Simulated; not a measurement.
Subject: the surface energy of the Os(0001) slab, the mean of its two faces. Reaction: 12 Os (hcp) → cell A.

Cell A: a slab of Os (hcp, P6₃/mmc) cut along (0001), 12 atoms, hexagonal cell of 2.75 Å (6.6 Å²), symmetry P-3m1 within 0.02 Å, 23.8 Å thick under 16 Å of vacuum, in-plane vectors held at the crystal's; planes from bottom to top: Os × 12; all atoms within 0.5 Å of the crystal's sites, in a cell too small to show a reconstruction; spin state with PBE: run without spin, k-point mesh 19×19×1.
```
CELL_PARAMETERS angstrom
      2.75459     0.00000     0.00000
      1.37730     2.38555     0.00000
      0.00000     0.00000    39.96316
ATOMIC_POSITIONS crystal
  Os 0.66667 0.66667 0.20261
  Os 0.00000 0.00000 0.25498
  Os 0.66667 0.66667 0.30937
  Os 0.00000 0.00000 0.36426
  Os 0.66667 0.66667 0.41844
  Os 0.00000 0.00000 0.47269
  Os 0.66667 0.66667 0.52731
  Os 0.00000 0.00000 0.58156
  Os 0.66667 0.66667 0.63574
  Os 0.00000 0.00000 0.69063
  Os 0.66667 0.66667 0.74502
  Os 0.00000 0.00000 0.79739
```

Reference: Os (hcp, P6₃/mmc), 2 atoms in the cell, the relaxed perfect crystal repeated, atoms not moved again; spin state with PBE: run without spin, k-point mesh 19×19×11 on the run's own vectors.

Computed with an electronic-structure code (plane waves, PAW), its PAW set soft_1, cutoff 420 eV. The structures are at rest with PBE, within the held lattices. Neutral cells; Fermi-Dirac smearing of at most 0.10 eV in the solids, energies taken to zero width. A dispersion term (D3(BJ), or D4 for r2SCAN) was computed beside these levels and is taken off wherever the name lacks it. Nuclei at rest; no vibrational terms. The structures are the rest points that the relaxations reached, not proven lowest. Spin-orbit coupling is left out. Values are for these cell sizes.

Task: Predict the value from PBE.

Result: 3.00 J/m², for 12 Os (hcp) → cell A.

The program is a quantum-chemistry and plane-wave code.
